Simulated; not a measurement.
```
Si
1.0
   26.79742     0.00000     0.00000
   13.39871    18.94864    -1.93394
    0.00000     0.00000     3.86787
Si
96
Direct
  0.12372   0.00027   0.37875
  0.06036   0.12500   0.50333
  0.12284   0.16682   0.54669
  0.06161   0.29188   0.62875
  0.99953   0.99803   0.89386
  0.93609   0.12329   0.01958
  0.99787   0.16631   0.02980
  0.93669   0.29143   0.12009
  0.99923   0.33348   0.14796
  0.93810   0.45868   0.20759
  0.87436   0.33301   0.64422
  0.81329   0.45818   0.71048
  0.37285   0.99819   0.61812
  0.31052   0.12360   0.63793
  0.37335   0.16523   0.69697
  0.31218   0.29058   0.72759
  0.24915   0.00010   0.90798
  0.18549   0.12513   0.02630
  0.24751   0.16641   0.14316
  0.18669   0.29155   0.18504
  0.24959   0.33285   0.24006
  0.18845   0.45802   0.28386
  0.12404   0.33365   0.69651
  0.06291   0.45883   0.74034
  0.12580   0.50014   0.79536
  0.06498   0.62527   0.83735
  0.12703   0.66651   0.95421
  0.06338   0.79154   0.07264
  0.00032   0.50110   0.25279
  0.93915   0.62644   0.28343
  0.00197   0.66811   0.34259
  0.93962   0.79353   0.36198
  0.99866   0.83489   0.59798
  0.93865   0.95401   0.90215
  0.87363   0.83780   0.84591
  0.81376   0.95668   0.65721
  0.62371   0.00026   0.70488
  0.56034   0.12496   0.70518
  0.62274   0.16685   0.70384
  0.56160   0.29187   0.74735
  0.49962   0.99803   0.18796
  0.43617   0.12322   0.18768
  0.49789   0.16629   0.22016
  0.43672   0.29139   0.25533
  0.49922   0.33348   0.26987
  0.43815   0.45865   0.33615
  0.37441   0.33297   0.77281
  0.31328   0.45817   0.83246
  0.37582   0.50022   0.86028
  0.31463   0.62534   0.95056
  0.37641   0.66837   0.96080
  0.31295   0.79363   0.08640
  0.25091   0.49976   0.35169
  0.18967   0.62483   0.43378
  0.25214   0.66666   0.47706
  0.18878   0.79139   0.60154
  0.24940   0.83554   0.62659
  0.18703   0.95793   0.84678
  0.12548   0.83373   0.13352
  0.06309   0.95614   0.35372
  0.87269   0.99815   0.46245
  0.81045   0.12358   0.56839
  0.87325   0.16524   0.55236
  0.81216   0.29060   0.64726
  0.74903   0.00013   0.17548
  0.68538   0.12515   0.18247
  0.74739   0.16641   0.10625
  0.68668   0.29154   0.19022
  0.74954   0.33286   0.17725
  0.68849   0.45803   0.25933
  0.62401   0.33364   0.72108
  0.56296   0.45882   0.80312
  0.62582   0.50015   0.79016
  0.56510   0.62528   0.87402
  0.62714   0.66649   0.79779
  0.56350   0.79151   0.80467
  0.50035   0.50108   0.33313
  0.43926   0.62643   0.42801
  0.50204   0.66813   0.41189
  0.43978   0.79356   0.51822
  0.49874   0.83499   0.32297
  0.43885   0.95386   0.13413
  0.37383   0.83765   0.07851
  0.31384   0.95677   0.38265
  0.87578   0.50026   0.72507
  0.81461   0.62537   0.76026
  0.87633   0.66845   0.79271
  0.81286   0.79363   0.79253
  0.75091   0.49977   0.23298
  0.68977   0.62480   0.27647
  0.75216   0.66670   0.27522
  0.68879   0.79140   0.27561
  0.74934   0.83561   0.29447
  0.68700   0.95785   0.19434
  0.62550   0.83382   0.78614
  0.56314   0.95607   0.68599
```

Relaxed with PBE.

Task: Which line defects does this cell hold, and where do they run?

Result: Si (diamond structure), 1/2<110> screw dipole: two lines along the third cell vector, Burgers vector (0.00, 0.00, 3.87) Å and its opposite, glide plane {111}, near (x, y) = (36, 17) Å and (23, 17) Å.
